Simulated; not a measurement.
CdS under load (space group P6_3mc), PBE with spin-orbit coupling, rigid bands run with an electronic-structure code. Condition of this run: hydrostatic pressure of 0.8 GPa (compression positive) (the target of the relaxation). Band gap 1.25 eV, N_c = 1.36e18 cm⁻³ and N_v = 4.57e19 cm⁻³ at 300 K, conductivity masses along y (a = (4.11, 0.00, 0.00) Å; b = (-2.05, 3.56, 0.00) Å; c = (0.00, 0.00, 6.68) Å) of 0.152 mₑ (electrons) and 1.16 mₑ (holes). Take k_BT = 0.02585 eV.

### Question
What thermal injection velocity √(2k_BT/πm) limits a ballistic channel along the direction named?

### Answer
1.38e7 cm/s for electrons and 5.00e6 cm/s for holes, a ratio of √(m_h/m_e) = 2.76, for dilute carriers.

### Question
Find the intrinsic carrier density and the intrinsic Fermi level.

### Answer
n_i = √(N_c N_v) exp(−E_g/2k_BT) = 7.88e18 × exp(−24.18) = 2.5e8 cm⁻³. The level lies (k_BT/2) ln(N_v/N_c) = 45 meV from mid-gap (positive towards the conduction band). Each 0.1 eV added to the gap lowers n_i by a factor of 6.9.

Rigid bands with the computed gap; masses take one relaxation time for all states. Geometry: cell and atoms relaxed with PBEsol.
